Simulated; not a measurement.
Levels about the gap of amorphous Si16O24C16H40 (96 atoms in a cell of 1475 Å³, 1.20 g/cm³; zone centre alone, so wide bands show as single levels with stretches between that a denser mesh fills), at the geometry that PBE relaxed, where it gives 0.1 GPa on a denser mesh. The participation number counts the atoms over which a state spreads; weights are charges in smoothed Voronoi cells. The levels come from a single point, so bond lengths are those of that geometry. Method of the levels: r2SCAN, scalar-relativistic without spin-orbit coupling. Sampling: the zone centre alone; Fermi-Dirac width 0.01 eV; collinear spin, started from moments on atoms (the moments died out). At PBE the levels at the empty edge of the gap are localised (band-tail or defect states), and the nearest spread-out levels lie 1.9 eV apart at the zone centre.

It comes from a melt-quench run on a machine-learned potential (CHGNet), relaxed afterwards by DFT. O atoms were pushed apart under 1.9 Å during the dynamics, to hinder bonds among them. The hot cell started wider than the set density and was brought back towards it in steps. It is the lowest in DFT energy of 2 quenches. It is a model cell: composition and starting density were chosen by hand, and all elements were melted together. No dispersion term was used. Its density started from a set value of 1.20 and ended at 1.20 g/cm³. The simulated quench (nominally 340 K/ps over its main leg) is rapid and tends to freeze in more defects than a deposited or slowly cooled glass has. A cell of this size samples the disorder only roughly. The volume was held where the preparation left it, at a PBE pressure of 0.1 GPa. Cycles of charging lowered its energy after that relaxation.

| E - E(highest filled), eV | filling | spin | participation number | largest on | weight C | weight Si | weight H | weight O |
|---|---|---|---|---|---|---|---|---|
| -2.20 | filled | dn | 8.3 | C, 3 neighbours | 0.70 | 0.05 | 0.10 | 0.15 |
| -2.11 | filled | up | 6.3 | C, 3 neighbours | 0.55 | 0.05 | 0.18 | 0.22 |
| -2.11 | filled | dn | 6.3 | C, 3 neighbours | 0.55 | 0.05 | 0.18 | 0.22 |
| -0.69 | filled | up | 4.5 | Si, 3 neighbours | 0.02 | 0.66 | 0.14 | 0.18 |
| -0.69 | filled | dn | 4.5 | Si, 3 neighbours | 0.02 | 0.66 | 0.14 | 0.18 |
| 0.00 | filled | dn | 8.2 | C, 3 neighbours | 0.71 | 0.08 | 0.12 | 0.09 |
| 0.00 | filled | up | 8.2 | C, 3 neighbours | 0.71 | 0.08 | 0.12 | 0.09 |
| 1.34 | empty | up | 2.4 | Si, 2 neighbours | 0.01 | 0.66 | 0.15 | 0.19 |
| 1.34 | empty | dn | 2.4 | Si, 2 neighbours | 0.01 | 0.66 | 0.15 | 0.19 |
| 2.15 | empty | dn | 11.4 | Si, 3 neighbours | 0.16 | 0.43 | 0.26 | 0.16 |
| 2.15 | empty | up | 11.4 | Si, 3 neighbours | 0.16 | 0.43 | 0.26 | 0.16 |
| 2.26 | empty | dn | 17.0 | C, 2 neighbours | 0.44 | 0.17 | 0.22 | 0.17 |
| 2.26 | empty | up | 17.0 | C, 2 neighbours | 0.44 | 0.17 | 0.22 | 0.17 |
| 2.28 | empty | dn | 18.0 | C, 3 neighbours | 0.43 | 0.17 | 0.28 | 0.13 |

The list stops at seven filled and seven empty levels, so the outermost ones stand without their partners of the other spin, which lie at the same energies. Most localised among these is the empty level at +1.34 eV, on a Si atom, which has 2 neighbours (O 1.64 Å, O 1.77 Å).
